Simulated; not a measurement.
A working input for a (001) slab of Zr (cut from a parent of space group no. 194; 4 atoms in the cell) (DFT, PBE, plane waves, PAW files):

Input:
```yaml
crystal:
  lattice:
    - [3.21942200, 0.00000000, 0.00000000]
    - [-1.60971100, 2.78810200, 0.00000000]
    - [0.00000000, 0.00000000, 21.76890000]
  atoms:
    - { symbol: Zr, position: [0.01001200, -0.00044600, 0.68001500] }
    - { symbol: Zr, position: [-0.00960700, -0.01162100, 0.43912800] }
    - { symbol: Zr, position: [0.33794800, 0.68131200, 0.32048600] }
    - { symbol: Zr, position: [0.66164700, 0.33075500, 0.56037700] }
kpoints:
  mp_grid:
    grid: [12, 12, 1]
hamiltonian:
  xc: pbe
  pseudopotentials:
    paw: { folder: ./paw }
    kind: paw
scf:
  occupations:
    method: cold
    width: 0.272
output:
  forces: true
  eigenvalues: true
  stress: true
```

The run converged in 11 iterations: free energy E − TS (on the zero of these files) -16733.5035 eV; Fermi level (on the code's own zero) 4.60 eV; pressure averaged over the cell with its vacuum -1.82 GPa; largest force (vector length) 0.460 eV/Å. Each of these slips is then made, one at a time:

(1)
```diff
-    width: 0.272
+    width: 1.36
```

(2)
```diff
+efield:
+  axis: 1
+  dipole_correction: true
-  stress: true
```

Task: Predict the outcome of each change.

Result: 
(1) A smearing width that is far too large. The run converged in 10 iterations without an error; against the sound input the free energy goes down by 99.5 meV/atom and the largest force goes from 0.460 to 0.222 eV/Å.

(2) A dipole correction along a periodic direction. The run converged in 12 iterations without an error; against the sound input the free energy rises by 2.01 eV/atom and the largest force goes from 0.460 to 49.97 eV/Å.

The starting cell was generated: these elements placed on a structure prototype, without a prior relaxation; it need not be a known phase or ordering of this composition. The slab is cut from that crystal, and its faces are unrelaxed. Its atoms were displaced at random.

Left out of this page: 4 runs of the series outside the window shown, repeating another row's setting, or not comparable; 1 run of the series stopped by limits of time or memory.
